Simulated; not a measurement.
Start of a relaxation of (MgO)2/(TiN)6 rock salt (001) superlattice on MgO:

```xyz
16
Lattice="3.0078 0.0000 0.0000 0.0000 3.0078 0.0000 0.0000 0.0000 17.0144" Properties=species:S:1:pos:R:3 pbc="T T T"
Mg     0.0000     0.0000     0.0000
O      1.5039     1.5039     0.0000
Mg     1.5039     1.5039     2.1268
O      0.0000     0.0000     2.1268
Ti     0.0000     0.0000     4.2536
N      1.5039     1.5039     4.2536
Ti     1.5039     1.5039     6.3804
N      0.0000     0.0000     6.3804
Ti     0.0000     0.0000     8.5072
N      1.5039     1.5039     8.5072
Ti     1.5039     1.5039    10.6340
N      0.0000     0.0000    10.6340
Ti     0.0000     0.0000    12.7608
N      1.5039     1.5039    12.7608
Ti     1.5039     1.5039    14.8876
N      0.0000     0.0000    14.8876
```

These are PBE (plane waves to 420 eV, PAW) values and carry that method's errors. Spin–orbit coupling is left out; the runs are not spin-polarised. Its k-point mesh 12×12×2, Fermi–Dirac width 0.05 eV.

Held fixed: cell quantities a, b, angles; free forces relaxed under 0.02 eV/Å.

Problem. What does it relax into, and how much energy is released?

Solution. The energy falls by 0.265 eV, and the end has space group P4/nmm, which the start had and the run cannot lower.

```xyz
16
Lattice="3.0078 0.0000 0.0000 0.0000 3.0078 0.0000 0.0000 0.0000 17.1209" Properties=species:S:1:pos:R:3 pbc="T T T"
Mg     0.0000     0.0000     0.0022
O      1.5039     1.5039     0.0058
Mg     1.5039     1.5039     2.1379
O      0.0000     0.0000     2.1343
Ti     0.0000     0.0000     4.4198
N      1.5039     1.5039     4.3005
Ti     1.5039     1.5039     6.4606
N      0.0000     0.0000     6.4501
Ti     0.0000     0.0000     8.5374
N      1.5039     1.5039     8.5906
Ti     1.5039     1.5039    10.7236
N      0.0000     0.0000    10.6703
Ti     0.0000     0.0000    12.8003
N      1.5039     1.5039    12.8109
Ti     1.5039     1.5039    14.8412
N      0.0000     0.0000    14.9605
```
